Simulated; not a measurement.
A stack in vacuum: Co, three planes-slab (1×1) on hcp Re, six planes-slab (1×1), started at parallel, shifted by (1/3,2/3) (facing Co atop Re, held by symmetry; layers strained to one cell; started ferromagnetic); the local minimum reached from a spacing of 2.5 Å, and another start can end elsewhere.

Level of theory: PBE+D3(BJ) (plane waves to 420 eV, PAW). Scalar-relativistic, without spin–orbit coupling; the geometry lies near a switch of the D3 term's coordination numbers. Its k-point mesh 18×18×1, Fermi–Dirac width 0.05 eV. A dipole correction is on.

Task: Predict its spacing and binding.

Result: gap between facing atomic planes: 2.41 Å
step of the vacuum level across the stack (top less bottom): -0.43 eV
in-plane strain of Co, three planes-slab against the same thin slab relaxed alone: +13.0 %
interaction energy of the frozen layers: -219.8 meV/Å²
interaction energy without the D3 term at this geometry: -152.3 meV/Å²
work functions of the lower and upper faces: 4.96 and 4.52 eV
